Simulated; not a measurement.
Start of a relaxation of fcc Cu (0 0 1) on monoclinic HfO2 (0 0 1) (film strained to the substrate, started from cuts of the bulks and a machine-learned relaxation; slabs Hf10O24 and Cu24, which can lie off the formulas), prepared with a machine-learned potential:

```yaml
crystal:
  lattice:
    - [5.21201, 0.00000, -0.01565]
    - [0.00000, 5.16153, -0.08607]
    - [2.09030, 0.39106, 25.89303]
  atoms:
    - { symbol: Hf, position: [0.43093, 0.02868, 0.09677] }
    - { symbol: Hf, position: [0.90689, 0.61256, 0.10456] }
    - { symbol: O, position: [0.12327, 0.27960, 0.11687] }
    - { symbol: O, position: [0.74824, 0.46255, 0.17860] }
    - { symbol: O, position: [0.63924, 0.36962, 0.07579] }
    - { symbol: O, position: [0.23739, 0.24193, 0.97387] }
    - { symbol: O, position: [0.68736, 0.91423, 0.14872] }
    - { symbol: O, position: [0.19571, 0.83001, 0.15832] }
    - { symbol: O, position: [0.22091, 0.75993, 0.05819] }
    - { symbol: O, position: [0.73108, 0.86109, 0.05060] }
    - { symbol: Hf, position: [0.34567, 0.22272, 0.29468] }
    - { symbol: Hf, position: [0.46362, 0.69938, 0.21142] }
    - { symbol: Hf, position: [0.83929, 0.79064, 0.31195] }
    - { symbol: Hf, position: [0.96886, 0.14190, 0.19163] }
    - { symbol: O, position: [0.05365, 0.45931, 0.32475] }
    - { symbol: O, position: [0.66962, 0.64183, 0.38457] }
    - { symbol: O, position: [0.57172, 0.55234, 0.28251] }
    - { symbol: O, position: [0.23807, 0.36917, 0.22234] }
    - { symbol: O, position: [0.61154, 0.09391, 0.34800] }
    - { symbol: O, position: [0.11926, 0.00592, 0.36081] }
    - { symbol: O, position: [0.14874, 0.91703, 0.25945] }
    - { symbol: O, position: [0.66630, 0.00725, 0.24747] }
    - { symbol: Hf, position: [0.23361, 0.41120, 0.50178] }
    - { symbol: Hf, position: [0.38102, 0.87300, 0.41471] }
    - { symbol: Hf, position: [0.76008, 0.97112, 0.51130] }
    - { symbol: Hf, position: [0.88595, 0.31171, 0.39572] }
    - { symbol: O, position: [0.96348, 0.65190, 0.53491] }
    - { symbol: O, position: [0.51116, 0.77031, 0.62355] }
    - { symbol: O, position: [0.48063, 0.72175, 0.48920] }
    - { symbol: O, position: [0.14264, 0.55284, 0.42864] }
    - { symbol: O, position: [0.49483, 0.22805, 0.54752] }
    - { symbol: O, position: [0.99972, 0.15918, 0.56222] }
    - { symbol: O, position: [0.06218, 0.09778, 0.46121] }
    - { symbol: O, position: [0.58325, 0.17420, 0.44821] }
    - { symbol: Cu, position: [0.05481, 0.88101, 0.69479] }
    - { symbol: Cu, position: [0.55461, 0.89097, 0.69660] }
    - { symbol: Cu, position: [0.07614, 0.39086, 0.69358] }
    - { symbol: Cu, position: [0.57203, 0.39249, 0.69901] }
    - { symbol: Cu, position: [0.82320, 0.15212, 0.63221] }
    - { symbol: Cu, position: [0.25049, 0.96656, 0.59689] }
    - { symbol: Cu, position: [0.89164, 0.63321, 0.61797] }
    - { symbol: Cu, position: [0.40438, 0.41817, 0.61341] }
    - { symbol: Cu, position: [0.00538, 0.88867, 0.83286] }
    - { symbol: Cu, position: [0.50123, 0.88847, 0.83204] }
    - { symbol: Cu, position: [0.00410, 0.38440, 0.83347] }
    - { symbol: Cu, position: [0.50216, 0.38463, 0.83195] }
    - { symbol: Cu, position: [0.78561, 0.13364, 0.76332] }
    - { symbol: Cu, position: [0.28061, 0.13571, 0.76343] }
    - { symbol: Cu, position: [0.78640, 0.63728, 0.76505] }
    - { symbol: Cu, position: [0.27932, 0.63666, 0.76450] }
    - { symbol: Cu, position: [0.72339, 0.87100, 0.97946] }
    - { symbol: Cu, position: [0.21633, 0.86493, 0.98684] }
    - { symbol: Cu, position: [0.92141, 0.42060, 0.97037] }
    - { symbol: Cu, position: [0.47714, 0.39646, 0.01370] }
    - { symbol: Cu, position: [0.72754, 0.13587, 0.90104] }
    - { symbol: Cu, position: [0.23181, 0.12426, 0.90047] }
    - { symbol: Cu, position: [0.71440, 0.63875, 0.89950] }
    - { symbol: Cu, position: [0.22077, 0.63759, 0.90093] }
```

Method: PBE (plane waves to 420 eV, PAW). Scalar-relativistic, without spin–orbit coupling; the runs are not spin-polarised. Its k-point mesh 5×5×1, Fermi–Dirac width 0.05 eV.

Held fixed: cell quantities a, b, gamma; free forces relaxed under 0.04 eV/Å.

Q: What does it relax into, and how much energy is released?

A: The energy falls by 1.172 eV, and the end has space group P1.

```yaml
crystal:
  lattice:
    - [5.21109, 0.00187, 0.09927]
    - [-0.00003, 5.16159, -0.08188]
    - [2.66003, 0.40669, 25.57183]
  atoms:
    - { symbol: Hf, position: [0.47334, 0.05211, 0.08628] }
    - { symbol: Hf, position: [0.96475, 0.62123, 0.10218] }
    - { symbol: O, position: [0.20065, 0.30937, 0.11787] }
    - { symbol: O, position: [0.77359, 0.46331, 0.17420] }
    - { symbol: O, position: [0.77065, 0.33139, 0.06564] }
    - { symbol: O, position: [0.37678, 0.22650, 0.00804] }
    - { symbol: O, position: [0.72614, 0.92529, 0.14112] }
    - { symbol: O, position: [0.23118, 0.84222, 0.15280] }
    - { symbol: O, position: [0.26991, 0.76511, 0.05152] }
    - { symbol: O, position: [0.76988, 0.81609, 0.04056] }
    - { symbol: Hf, position: [0.34887, 0.23322, 0.29385] }
    - { symbol: Hf, position: [0.48770, 0.70952, 0.20675] }
    - { symbol: Hf, position: [0.83961, 0.79815, 0.31045] }
    - { symbol: Hf, position: [0.99987, 0.14749, 0.18967] }
    - { symbol: O, position: [0.05443, 0.47214, 0.32453] }
    - { symbol: O, position: [0.65623, 0.64768, 0.38418] }
    - { symbol: O, position: [0.58312, 0.55856, 0.27975] }
    - { symbol: O, position: [0.25033, 0.38752, 0.22146] }
    - { symbol: O, position: [0.60477, 0.10378, 0.34816] }
    - { symbol: O, position: [0.11096, 0.01449, 0.35953] }
    - { symbol: O, position: [0.15968, 0.92795, 0.25590] }
    - { symbol: O, position: [0.67907, 0.01576, 0.24455] }
    - { symbol: Hf, position: [0.21171, 0.41269, 0.50249] }
    - { symbol: Hf, position: [0.36232, 0.88426, 0.41477] }
    - { symbol: Hf, position: [0.71953, 0.97607, 0.51687] }
    - { symbol: Hf, position: [0.87066, 0.32017, 0.39728] }
    - { symbol: O, position: [0.93498, 0.65628, 0.53528] }
    - { symbol: O, position: [0.55560, 0.84001, 0.60768] }
    - { symbol: O, position: [0.45362, 0.73282, 0.49013] }
    - { symbol: O, position: [0.12573, 0.56138, 0.42892] }
    - { symbol: O, position: [0.46897, 0.26842, 0.55268] }
    - { symbol: O, position: [0.97594, 0.16431, 0.56439] }
    - { symbol: O, position: [0.02836, 0.10232, 0.46256] }
    - { symbol: O, position: [0.55130, 0.18772, 0.45113] }
    - { symbol: Cu, position: [0.02581, 0.86031, 0.69281] }
    - { symbol: Cu, position: [0.51757, 0.84933, 0.69250] }
    - { symbol: Cu, position: [0.03701, 0.36721, 0.69410] }
    - { symbol: Cu, position: [0.52016, 0.36080, 0.70267] }
    - { symbol: Cu, position: [0.77967, 0.15182, 0.63284] }
    - { symbol: Cu, position: [0.23616, 0.00318, 0.60009] }
    - { symbol: Cu, position: [0.90681, 0.61758, 0.61447] }
    - { symbol: Cu, position: [0.39125, 0.49103, 0.61740] }
    - { symbol: Cu, position: [0.93765, 0.85704, 0.83685] }
    - { symbol: Cu, position: [0.44379, 0.85827, 0.83645] }
    - { symbol: Cu, position: [0.93727, 0.36188, 0.83524] }
    - { symbol: Cu, position: [0.44517, 0.36138, 0.83460] }
    - { symbol: Cu, position: [0.73772, 0.10311, 0.76443] }
    - { symbol: Cu, position: [0.22954, 0.10395, 0.76620] }
    - { symbol: Cu, position: [0.73724, 0.61586, 0.76549] }
    - { symbol: Cu, position: [0.22951, 0.61547, 0.76621] }
    - { symbol: Cu, position: [0.87026, 0.86661, 0.96845] }
    - { symbol: Cu, position: [0.34431, 0.88493, 0.97316] }
    - { symbol: Cu, position: [0.02723, 0.31994, 0.99143] }
    - { symbol: Cu, position: [0.57982, 0.52478, 0.01403] }
    - { symbol: Cu, position: [0.65007, 0.11934, 0.90530] }
    - { symbol: Cu, position: [0.14995, 0.11317, 0.90212] }
    - { symbol: Cu, position: [0.64340, 0.60624, 0.90829] }
    - { symbol: Cu, position: [0.15321, 0.60033, 0.90590] }
```
